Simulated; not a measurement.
Take TaC in the rock salt structure (space group Fm-3m, No. 225) as the base.

```yaml
crystal:
  lattice:
    - [0.00000, 2.23793, 2.23793]
    - [2.23793, 0.00000, 2.23793]
    - [2.23793, 2.23793, 0.00000]
  atoms:
    - { symbol: C, position: [0.00000, 0.00000, 0.00000] }
    - { symbol: Ta, position: [0.50000, 0.50000, 0.50000] }
```

The other end (x = 1) is TaSi in the rock salt structure (space group Fm-3m, No. 225; a hypothetical phase, not in the database extracts checked): 17.07 Å³/atom, gap zero; this end may not be an ambient phase.

Calculations: PBE, spin-orbit coupling left out.

Base values:

The shortest interatomic distance is 223.8 pm.

One thing is altered: a fraction x = 0.667 of the C sites is given to Si, ordered in a cell of 6 atoms (starting symmetry I4/mmm) and fully relaxed.

Tabulated Pauling electronegativity and covalent radius: C 2.55, 0.76 Å; Si 1.90, 1.11 Å.

Starting cell:

```xyz
6
Lattice="0.0000 -2.4726 -2.4726 0.0000 -2.4726 2.4726 -7.4177 2.4726 0.0000" Properties=species:S:1:pos:R:3 pbc="T T T"
Si     0.0000     0.0000     0.0000
Si    -4.9452     0.0000     0.0000
C     -2.4726    -2.4726     0.0000
Ta    -4.9452    -2.4726     0.0000
Ta    -2.4726     0.0000     0.0000
Ta    -7.4177     0.0000     0.0000
```

Task: How does this affect the mixing energy?

Result: The mixing energy amounts to -0.13 eV/atom (to 0.01 eV only: unlike meshes or grids) (against an end that may be hypothetical).

Task: Predict the new deviation of the volume from the linear.

Result: The deviation of the volume from the linear (Vegard-type) interpolation comes out as -5.1 %.

Task: Predict the new shortest interatomic distance.

Result: The shortest interatomic distance decreases by 8.2 pm (223.8 pm → 215.6 pm).

These are small ordered cells, not random alloys; other orderings at the same x differ. Stability against distortions was not tested. All final runs are without spin polarisation. An odd electron count without spin: Ta3Si2C, TaC and TaSi. Under x(Si) = 0.667, 6 atoms, I4/mmm the cell changed shape so far that it is another structure.
